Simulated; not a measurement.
A computed series for GaN: point defects

Start from a 16-atom supercell of GaN in the wurtzite structure (space group P6_3mc, No. 186; a = 3.218 Å, c = 5.243 Å) at its relaxed geometry.

One neutral defect a cell, atoms relaxed at fixed cell.

Calculations: PBE, no spin-orbit coupling.

```json
[
 {"variant": "perfect supercell", "largest displacement of a host atom from its site in the perfect cell": "–", "pressure": "0.0 GPa"},
 {"variant": "Ga interstitial (started 2.06 Å from the nearest host atom), symmetric start", "largest displacement of a host atom from its site in the perfect cell": "0.16 Å", "pressure": "23.5 GPa"},
 {"variant": "Sb on a N site, symmetric start", "largest displacement of a host atom from its site in the perfect cell": "0.81 Å", "pressure": "24.4 GPa"},
 {"variant": "Al on a Ga site", "largest displacement of a host atom from its site in the perfect cell": "0.06 Å", "pressure": "-2.1 GPa"}
]
```

GaN itself is non-magnetic. In so small a cell the defect repeats every few ångströms: this is an ordered compound, not a dilute defect. A case with no gap was solved on a k-mesh chosen for an insulator, which is coarse for it. Defects with a symmetric start kept the site's symmetry and may sit on a saddle; the others started slightly shaken. Seeded moments were not kept for Ga interstitial (started 2.06 Å from the nearest host atom), Sb on a N site and Al on a Ga site.
